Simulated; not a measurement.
Consider InP in the zinc blende structure (space group F-43m, No. 216; a = 5.878 Å). Axes: x, y, z lie along the cube axes.

Level of theory: PBEsol (PAW, no spin-orbit coupling).

Before the change:

| Item | Value |
|---|---|
| Band gap | 0.57 eV |
| Gap character | direct at Γ |

The change: tensile biaxial strain of 1.50 % in the plane normal to [001], as in epitaxy on a mismatched substrate; the out-of-plane cell vector and the atoms relax.

Question: What happens to the out-of-plane strain, hole mass, band gap and gap character?

Answer: The out-of-plane strain is -1.69 %; the hole mass amounts to 0.034 mₑ out of plane, 0.42 mₑ in plane (at Γ); the band gap decreases by 0.17 eV (0.57 eV → 0.40 eV); the gap character stays direct at Γ.

Masses are band curvatures over ±0.01 Å⁻¹ around the edge. No phonon test of stability was made. k-point labels follow each cell's own Brillouin zone.
